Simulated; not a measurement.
Input and output of a self-consistent single point for a (001) slab of Cd (cut from a parent of space group no. 194; 4 atoms in the cell) (unnamed code).

Level of theory: PBE (plane waves, PAW; the unnamed code).

```yaml
crystal:
  lattice:
    - [2.97106, 0.00000, 0.00000]
    - [-1.48553, 2.57301, 0.00000]
    - [0.00000, 0.00000, 22.40472]
  atoms:
    - { symbol: Cd, position: [0.66667, 0.33333, 0.43748] }
    - { symbol: Cd, position: [0.33333, 0.66667, 0.31243] }
    - { symbol: Cd, position: [0.66667, 0.33333, 0.68757] }
    - { symbol: Cd, position: [0.33333, 0.66667, 0.56252] }
```

Reference input (self-consistent single point, DFT, PBE, plane waves, default PAW files): basis.ecutwfc = 30.9 Ry; kpoints.mp_grid.grid = 12 12 1; hamiltonian.xc = pbe; hamiltonian.pseudopotentials = {kind: paw} (the program's default PAW files); scf.occupations.method = gaussian; scf.occupations.width = 0.0073 Ry. This run's input differs from it in these lines:

Unnamed-code input:
```diff
@@ -14,3 +14,3 @@
   mp_grid:
-    grid: [12, 12, 1]
+    grid: [11, 11, 1]
 hamiltonian:
```

The program printed (abridged):

```
SCF iter   1: F=—  HF=-33017.589100 eV  |F-HF|=—  |Δ(HF+E_count)|=         —  Δρ=1.57e-3  dr2=2.07e-2  ethr=1.77e-3  ⟨swp⟩=8.9  Hψ=3218  notcnv=0  defer=4
all-band conjugate gradients solve this SCF's bands
preconditioner: auto → LDOS
SCF iter   2: F=—  HF=-33017.592809 eV  |F-HF|=—  |Δ(HF+E_count)|=   3.71e-3  Δρ=2.33e-3  dr2=5.07e-2  ethr=2.58e-5  ⟨swp⟩=3.1  Hψ=1651  notcnv=0  defer=34
   [... lines left out ...]
SCF iter   6: F=—  HF=-33017.585937 eV  |F-HF|=—  |Δ(HF+E_count)|=   1.26e-6  Δρ=1.13e-5  dr2=2.07e-7  ethr=8.50e-9  ⟨swp⟩=2.1  Hψ=1121  notcnv=0  defer=28
SCF iter   7: F=-33017.585937 eV  HF=-33017.585937 eV  |F-HF|=1.14e-9  |Δ(HF+E_count)|=   3.73e-8  Δρ=2.83e-6  dr2=1.67e-8  ethr=1.25e-10  ⟨swp⟩=12.5  Hψ=3531  notcnv=0
the last iteration of the SCF fills more bands at one k-point than at another …
SCF 1 converged in 7 iterations: F = -33017.585937 eV  dr2 = 1.67e-8
Free energy (F): -33017.585937 eV
Internal energy: -33017.583425 eV  (E = F + TS)
E sigma→0 (E₀):  -33017.584681 eV
Entropy (-TS):   -0.002512 eV (-0.628 meV/atom)
Fermi energy:    5.364208 eV
--- Forces (eV/Å), atoms counted from 1 ---
  atom   1  Cd     0.00000000    -0.00000000     0.12962723
  atom   2  Cd     0.00000000     0.00000000    -0.17990929
  atom   3  Cd     0.00000000    -0.00000000     0.17990929
  atom   4  Cd    -0.00000000     0.00000000    -0.12962723
--- Stress (GPa, compression-positive) ---
        0.874254       0.000000       0.000000
        0.000000       0.874254      -0.000000
        0.000000      -0.000000       1.074417
  P = ⅓ Tr σ = 0.9410 GPa (9.410 kbar)
  The stress holds the Pulay correction. Without it, at fixed plane waves, as pw.x and ABINIT print it: P = 0.9077 GPa
```

The run converged in 7 iterations. Against the reference run the free energy rises by 6.1 meV/atom and the largest force goes from 0.133 to 0.180 eV/Å.

The starting cell has typed, rounded lattice constants, without a prior relaxation at this level. The slab is cut from that crystal, and its faces are unrelaxed. Its lattice was rescaled by up to half a per cent.
